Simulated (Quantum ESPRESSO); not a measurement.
## Quantum ESPRESSO run on LuNi2Ge2 (I4/mmm, 5 atoms in the cell): self-consistent single point

Method: LDA (PZ), PSlibrary ultrasoft (LDA) pseudopotentials (plane waves; Quantum ESPRESSO 7.5).

This input was run:

```fortran
&CONTROL
 calculation = 'scf'
 outdir = './out'
 pseudo_dir = './'
 tprnfor = .true.
 tstress = .true.
/
&SYSTEM
 ibrav = 0
 nat = 5
 ntyp = 3
 ecutwfc = 50
 ecutrho = 400
 occupations = 'smearing'
 smearing = 'fermi-dirac'
 degauss = 0.0073499
/
&ELECTRONS
 conv_thr = 1.0e-11
/
ATOMIC_SPECIES
Lu   174.9668  Lu.pz-spdn-rrkjus_psl.1.0.0.UPF
Ni    58.6934  Ni.pz-n-rrkjus_psl.1.0.0.UPF
Ge    72.6300  Ge.pz-n-rrkjus_psl.1.0.0.UPF
ATOMIC_POSITIONS {angstrom}
Lu    0.0000000000    0.0000000000    0.0000000000
Ni    2.0210250000    0.0000000000    2.4518375000
Ni    0.0000000000    2.0210250000    2.4518375000
Ge    0.0000000000    0.0000000000    6.1500911115
Ge    0.0000000000    0.0000000000    3.6572588885
K_POINTS {automatic}
7 7 7  0 0 0
CELL_PARAMETERS {angstrom}
  -2.0210250000     2.0210250000     4.9036750000
   2.0210250000    -2.0210250000     4.9036750000
   2.0210250000     2.0210250000    -4.9036750000
```

Output, abridged:

```
     file Lu.pz-spdn-rrkjus_psl.1.0.0.UPF: wavefunction(s)  5P renormalized
     file Ni.pz-n-rrkjus_psl.1.0.0.UPF: wavefunction(s)  3D renormalized
     Message from routine setup:
     using ibrav=0 with symmetry is DISCOURAGED, use correct ibrav instead
     G-vector sticks info
     --------------------
     sticks:   dense  smooth     PW     G-vecs:    dense   smooth      PW
     Sum        3189    1597    495                73103    25833    4375

     bravais-lattice index     =            0
     lattice parameter (alat)  =      10.7258  a.u.
     unit-cell volume          =     540.6568 (a.u.)^3
     number of atoms/cell      =            5
     number of atomic types    =            3
     number of electrons       =        39.00
     number of Kohn-Sham states=           24
     kinetic-energy cutoff     =      50.0000  Ry
     charge density cutoff     =     400.0000  Ry
     scf convergence threshold =      1.0E-11
     mixing beta               =       0.7000
     number of iterations used =            8  plain     mixing
     Exchange-correlation= LDA
                           (   1   1   0   0   0   0   0)

     crystal axes: (cart. coord. in units of alat)
               a(1) = (  -0.356075   0.356075   0.863956 )
               a(2) = (   0.356075  -0.356075   0.863956 )
               a(3) = (   0.356075   0.356075  -0.863956 )

     reciprocal axes: (cart. coord. in units 2 pi/alat)
               b(1) = (  0.000000  1.404197  0.578733 )
               b(2) = (  1.404197  0.000000  0.578733 )
               b(3) = (  1.404197  1.404197  0.000000 )

     ./Lu.pz-spdn-rrkjus_psl.1.0.0.UPF
     Pseudo is Ultrasoft + core correction, Zval = 11.0
     Using radial grid of 1271 points,  6 beta functions with:
     Q(r) pseudized with 0 coefficients

     ./Ni.pz-n-rrkjus_psl.1.0.0.UPF
     Pseudo is Ultrasoft + core correction, Zval = 10.0
     Using radial grid of 1195 points,  6 beta functions with:
     Q(r) pseudized with 0 coefficients

     ./Ge.pz-n-rrkjus_psl.1.0.0.UPF
     Pseudo is Ultrasoft + core correction, Zval =  4.0
     Using radial grid of 1207 points,  4 beta functions with:
     Q(r) pseudized with 0 coefficients

     atomic species   valence    mass     pseudopotential
     Lu               11.00   174.96680     Lu( 1.00)
     Ni               10.00    58.69340     Ni( 1.00)
     Ge                4.00    72.63000     Ge( 1.00)

     16 Sym. Ops., with inversion, found

   Cartesian axes

     site n.     atom                  positions (alat units)
         1        Lu     tau(   1) = (   0.0000000   0.0000000   0.0000000  )
         2        Ni     tau(   2) = (   0.3560753   0.0000000   0.4319782  )
         3        Ni     tau(   3) = (   0.0000000   0.3560753   0.4319782  )
         4        Ge     tau(   4) = (   0.0000000   0.0000000   1.0835569  )
         5        Ge     tau(   5) = (   0.0000000   0.0000000   0.6443560  )

     number of k points=    40  Fermi-Dirac smearing, width (Ry)=  0.0073
                       cart. coord. in units 2pi/alat
        k(    1) = (   0.0000000   0.0000000   0.0000000), wk =   0.0058309
        k(    2) = (   0.2005996   0.2005996   0.0000000), wk =   0.0233236
        k(    3) = (   0.4011992   0.4011992   0.0000000), wk =   0.0233236
   [... 37 lines left out ...]

     Dense  grid:    73103 G-vectors     FFT dimensions: (  72,  72,  72)

     Smooth grid:    25833 G-vectors     FFT dimensions: (  50,  50,  50)

     Initial potential from superposition of free atoms

     starting charge      38.9843, renormalised to      39.0000

     Self-consistent Calculation

     iteration #  1     ecut=    50.00 Ry     beta= 0.70
     Davidson diagonalization with overlap
     ethr =  1.00E-02,  avg # of iterations =  2.0

     total energy              =    -348.30588961 Ry
     estimated scf accuracy    <       1.25344017 Ry

     iteration #  2     ecut=    50.00 Ry     beta= 0.70
     Davidson diagonalization with overlap
     ethr =  3.21E-03,  avg # of iterations =  8.8

     total energy              =    -343.10585850 Ry
     estimated scf accuracy    <      87.48639907 Ry

     iteration #  3     ecut=    50.00 Ry     beta= 0.70
     Davidson diagonalization with overlap
     ethr =  3.21E-03,  avg # of iterations =  7.4

     total energy              =    -349.24361928 Ry
     estimated scf accuracy    <       0.13756330 Ry

   [... 9 blocks of this kind left out ...]

     iteration # 13     ecut=    50.00 Ry     beta= 0.70
     Davidson diagonalization with overlap
     ethr =  8.22E-12,  avg # of iterations =  3.1

     total energy              =    -349.23922444 Ry
     estimated scf accuracy    <          2.4E-10 Ry

     iteration # 14     ecut=    50.00 Ry     beta= 0.70
     Davidson diagonalization with overlap
     ethr =  6.12E-13,  avg # of iterations =  5.5

     End of self-consistent calculation

          k = 0.0000 0.0000 0.0000 (  3189 PWs)   bands (ev):

   -45.4374 -16.0861 -16.0861 -16.0740  -0.8739   3.3365   5.2502   7.5796
     7.5796   8.0979   8.1670   8.6996   8.6996   9.2108   9.3696   9.5747
     9.6757   9.6757  10.0620  10.6075  12.6064  12.6064  13.5938  13.9528

          k = 0.2006 0.2006 0.0000 (  3226 PWs)   bands (ev):

   -45.4370 -16.0975 -16.0957 -16.0718  -0.5430   3.2679   5.5192   7.0069
     7.5946   7.8797   8.1933   8.2102   8.9476   9.1618   9.3523   9.3540
     9.4352   9.5730  10.2770  10.3501  11.1906  13.5119  13.9237  14.3907

   [... 38 blocks of this kind left out ...]

     the Fermi energy is    10.8343 ev

!    total energy              =    -349.23922444 Ry
     estimated scf accuracy    <          1.5E-12 Ry
     smearing contrib. (-TS)   =      -0.00779194 Ry
     internal energy E=F+TS    =    -349.23143250 Ry

     The total energy is F=E-TS. E is the sum of the following terms:
     one-electron contribution =     -75.33872053 Ry
     hartree contribution      =      73.86023497 Ry
     xc contribution           =    -151.43367552 Ry
     ewald contribution        =    -196.31927141 Ry

     convergence has been achieved in  14 iterations

     Forces acting on atoms (cartesian axes, Ry/au):

     atom    1 type  1   force =    -0.00000000   -0.00000000    0.00000000
     atom    2 type  2   force =     0.00000000    0.00000000    0.00000000
     atom    3 type  2   force =     0.00000000    0.00000000   -0.00000000
     atom    4 type  3   force =     0.00000000    0.00000000    0.00690345
     atom    5 type  3   force =     0.00000000    0.00000000   -0.00690345

     Total force =     0.009763     Total SCF correction =     0.000001

          total   stress  (Ry/bohr**3)                   (kbar)     P=     -104.12
  -0.00071902   0.00000000   0.00000000         -105.77        0.00        0.00
   0.00000000  -0.00071902   0.00000000            0.00     -105.77        0.00
   0.00000000   0.00000000  -0.00068541            0.00        0.00     -100.83

   JOB DONE.
```

The run converged in 14 iterations.

The starting cell comes from a database of computed structures (which also holds hypothetical and non-ambient phases and stackings), without a prior relaxation at this level. Its lattice was rescaled by a random factor within 2.5 % of one. Spin polarisation is off. With a pressure of about -10 GPa the cell is away from its equilibrium volume at this level.

Cost on one core of a shared machine: roughly 2 min.
